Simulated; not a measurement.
Worked example: self-consistent single point of TaAs (I4_1md, 4 atoms in the cell) in the unnamed code.

Computed with LDA (PW92) with spin-orbit coupling, PAW files made with PBE (plane waves; the unnamed code).

```
TaAs
1.0
   -1.75212     1.75212     5.97122
    1.75212    -1.75212     5.97122
    1.75212     1.75212    -5.97122
Ta As
2 2
Direct
  0.49997   0.99997   0.50000
  0.74997   0.74997   0.00000
  0.08263   0.58263   0.50000
  0.33263   0.33263   0.00000
```

Reference input (self-consistent single point, DFT, LDA (PW92), plane waves, PAW files made with PBE): kpoints.mp_grid.grid = 7 7 7; hamiltonian.xc = lda; hamiltonian.pseudopotentials = {kind: paw} (an earlier, softer set of the program's PAW files); scf.occupations.method = methfessel_paxton; scf.occupations.width = 0.1 eV. This run's input differs from it in these lines:

Unnamed-code input:
```diff
@@ -14,3 +14,6 @@
   xc: lda
-  pseudopotentials: { paw: { folder: ./paw }, kind: paw }
+  pseudopotentials: { paw: { folder: ./paw }, kind: paw_fr }
+magnetization:
+  noncollinear: true
+  spin_orbit: true
 scf:
```

Log, with long lists cut:

```
SCF iter   1: F=—  HF=-28960.296478 eV  |F-HF|=—  |Δ(HF+E_count)|=         —  Δρ=3.90e-2  dr2=1.25e0  dr2_m=0.00e0 (ungated)  ethr=3.10e-3  |M|=0.00e0 ∫|m|=0.00e0 μB  |m|>n=0.0e0 m-floor=0.0e0 τ_xc=0.0e0  β_m=0.30  ⟨swp⟩=5.7  Hψ=12931  notcnv=0
all-band conjugate gradients solve this SCF's bands
preconditioner: auto → Kerker (q_TF=auto, 2.608 Å⁻¹)
spin=Noncollinear: Kerker preconditioning applied to the charge; magnetization (m_x, m_y, m_z) channels mix plain (no charge-response kernel on spin).
   [... lines left out ...]
SCF iter   7: F=—  HF=-28959.852650 eV  |F-HF|=—  |Δ(HF+E_count)|=   4.94e-7  S|Δr|=    0.00e0  Δρ=2.63e-5  dr2=4.63e-7  dr2_m=0.00e0 (ungated)  ethr=1.97e-8  |M|=0.00e0 ∫|m|=0.00e0 μB  |m|>n=0.0e0 m-floor=0.0e0 τ_xc=0.0e0  β_m=0.98  ⟨swp⟩=2.0  [...]
SCF iter   8: F=-28959.852649 eV  HF=-28959.852649 eV  |F-HF|=1.31e-8  |Δ(HF+E_count)|=   2.21e-7  S|Δr|=    0.00e0  Δρ=4.45e-6  dr2=1.72e-8  dr2_m=0.00e0 (ungated)  ethr=1.79e-10  |M|=0.00e0 ∫|m|=0.00e0 μB  |m|>n=0.0e0 m-floor=0.0e0 τ_xc=0.0e0  [...]
SCF 1 converged in 8 iterations: F = -28959.852649 eV  dr2 = 1.72e-8
Stability not checked (fill_not_monotonic)
Magnetization: |M| = 0.0000 μB,  M = (+0.0000, +0.0000, +0.0000) μB
Absolute magnetization: 0.0000 μB (∫|m|)
  site 0: m = (+0.0000, +0.0000, +0.0000) μB, |m| = 0.0000 μB  (R = 1.10 Å)
  site 1: m = (+0.0000, +0.0000, +0.0000) μB, |m| = 0.0000 μB  (R = 1.10 Å)
  site 2: m = (+0.0000, +0.0000, +0.0000) μB, |m| = 0.0000 μB  (R = 1.10 Å)
  site 3: m = (+0.0000, +0.0000, +0.0000) μB, |m| = 0.0000 μB  (R = 1.10 Å)
Free energy (F): -28959.852649 eV
Internal energy: -28959.852709 eV  (E = F + TS)
E sigma→0 (E₀):  -28959.852664 eV
   [... lines left out ...]
Fermi energy:    15.359240 eV
   [... lines left out ...]
  atom   4  As     0.00000000     0.00000000     0.00569596
--- Stress (GPa, compression-positive) ---
      -15.624498       0.000000      -0.000000
        0.000000     -15.624498      -0.000000
       -0.000000      -0.000000     -14.366886
  P = ⅓ Tr σ = -15.2053 GPa (-152.053 kbar)
  The stress holds the Pulay correction. Without it, at fixed plane waves, as pw.x and ABINIT print it: P = -15.2814 GPa
```

The run converged in 8 iterations. Against the reference run the pressure hardly changes (-15.24 to -15.21 GPa) and the largest force moves little (0.003 to 0.006 eV/Å).

The starting cell comes from a database of computed structures (which also holds hypothetical and non-ambient phases and stackings), without a prior relaxation at this level. Its lattice was rescaled by a random factor within 2.5 % of one. With a pressure of about -15 GPa the cell is away from its equilibrium volume at this level. The unnamed code's pressure includes its estimate of the finite-basis (Pulay) stress.

Cost on one core of a shared machine: roughly 40 s.
